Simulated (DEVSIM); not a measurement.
Structure: Pt/Ta2O5/p-Si capacitor, at 300 K.

```tsv
layer (left to right)	material	thickness (nm)	Na (cm⁻³)
1	Ta2O5	2.10	-
2	Si	4400	1.7e16
```

Metal gate on the left, work function 5.6 eV. Fixed charge at the semiconductor interface -2e10 cm⁻² (in units of +e); interface traps 1.7e10 cm⁻² eV⁻¹, uniform in energy, neutral level at 0.5 of the gap above the valence band.

The device is made up for the run: typed textbook-type constants, with dimensions and the other settings drawn at random. Values at 300 K.

| parameter | Ta2O5 | Si |
|---|---|---|
| gap (eV) | 4.4 | 1.124 |
| affinity (eV) | 3.3 | 4.05 |
| permittivity | 24 | 11.7 |
| Nc (cm⁻³) | - | 2.86e19 |
| Nv (cm⁻³) | - | 3.1e19 |

Model (solved in DEVSIM): 1D Poisson equation in equilibrium, Boltzmann statistics, complete ionisation; no quantum confinement or tunnelling. Metal contacts follow the ideal Schottky-Mott rule: no Fermi-level pinning, no interface dipoles.

The interface trap density was swept, all else fixed.

```tsv
interface trap density (cm^-2 eV^-1)	flat-band voltage (V)	threshold voltage (band bending 2φF) (V)	minimum of the low-frequency capacitance (μF/cm²)
0	0.62	1.36	…
1e10	0.62	1.36	0.0519
1.7e10	0.62	1.36	0.0530
1e11	0.62	1.37	0.0661
3e11	0.62	1.37	0.0975
1e12	0.61	1.37	0.206
2e12	0.61	1.38	0.357
```

### Question
Some entries are withheld; supply them.

### Answer

- 0, minimum of the low-frequency capacitance (μF/cm²): 0.0503
